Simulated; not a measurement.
A computed series for BN: pressure series

Base system: BN in the wurtzite structure (space group P6_3mc, No. 186; a = 2.5410 Å, c = 4.2033 Å).

Cell and atoms are relaxed at each pressure.

Level of theory: PBEsol (PAW; 420 eV plane waves; no SOC).

```tsv
case	band gap	electron mass	volume per atom
base	4.96 eV	0.30 mₑ along c, 0.50 mₑ across (at K)	5.88 Å³
pressure −2 GPa	4.98 eV	0.30 mₑ along c, 0.50 mₑ across (at K)	5.91 Å³
pressure −1 GPa	4.97 eV	0.30 mₑ along c, 0.50 mₑ across (at K)	5.89 Å³
pressure 0.9 GPa	4.96 eV	0.30 mₑ along c, 0.50 mₑ across (at K)	5.86 Å³
pressure 2.1 GPa	4.95 eV	0.30 mₑ along c, 0.50 mₑ across (at K)	5.84 Å³
pressure 4.5 GPa	?	0.30 mₑ along c, 0.50 mₑ across (at K)	?
pressure 9 GPa	4.91 eV	0.30 mₑ along c, 0.49 mₑ across (at K)	5.75 Å³
pressure 15 GPa	4.88 eV	0.29 mₑ along c, 0.48 mₑ across (at K)	5.67 Å³
pressure 22.5 GPa	4.84 eV	0.29 mₑ along c, 0.48 mₑ across (at K)	5.57 Å³
pressure 30 GPa	4.80 eV	0.29 mₑ along c, 0.48 mₑ across (at K)	5.49 Å³
```

Q: Fill in the withheld entries from the trend.

A: 
- pressure 4.5 GPa, band gap: 4.94 eV
- pressure 4.5 GPa, volume per atom: 5.81 Å³

Load acts through the strain it causes; cell and atoms are relaxed under it. Effective masses come from finite differences of ±0.01 Å⁻¹. No phonon test of stability was made. Competing high-pressure phases were not computed.
